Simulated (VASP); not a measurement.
**Lattice constant a of diamond and zinc-blende semiconductors: PBEsol against PBE**

VASP (plane waves, PAW); cells keep the symmetry of their structure type. Static lattice, each level at its own minimum.

Here x stands for PBE a and y for PBEsol less PBE.

| solid | PBE a (Å) | PBEsol less PBE (Å) | cut-off (eV) |
|---|---|---|---|
| C | 3.574 | ? | 520 |
| BN | 3.626 | -0.018 | 520 |
| GaN | 4.550 | -0.053 | 520 |
| BeS | 4.877 | -0.036 | 520 |
| ZnS | 5.448 | -0.087 | 520 |
| ZnSe | 5.740 | -0.098 | 520 |
| GaAs | 5.750 | -0.087 | 520 |
| Ge | 5.761 | -0.086 | 520 |
| CdTe | 6.625 | -0.127 | 520 |

Using a straight line, estimate the missing y at x = 3.574 from the other rows, showing the fit.

With u = x - 5.3, the rows have u = -1.6740, -0.7500, -0.4230, 0.1480, 0.4400, 0.4500, 0.4610, 1.3250. Means: u -0.0028750, y -0.0740. About the means, the sum of products is -0.21966 and the sum of squares of u is 5.9298; the slope is their ratio. Least squares gives y = -0.0741 - 0.03704·u. Residuals (row less fit): -0.0059, -0.0067, 0.0224, -0.0074, -0.0076, 0.0038, 0.0052, -0.0038; standard error 0.0112 (degrees of freedom: 6). The slope is -0.0370 with a standard error of 0.0046. At the withheld row, u = -1.7260, so y = -0.0741 - 0.03704 × (-1.7260) = -0.0102 Å. The calculation gives -0.017 Å, 0.0068 Å below the prediction (6.2 % of the range of y in the table). The row lies outside the fitted rows, so this is an extrapolation. From the scatter of the fitted rows alone, a prediction at this place has a standard error of 0.0143 Å, so the miss is 0.5 times that.

GaN is here a metastable form; wurtzite is the usual one. The rows are a random draw from the solids of this series computed here; series whose standard error about the line passes 12 to 30 % of the range of y, or with no trend, aren't shown in this form.
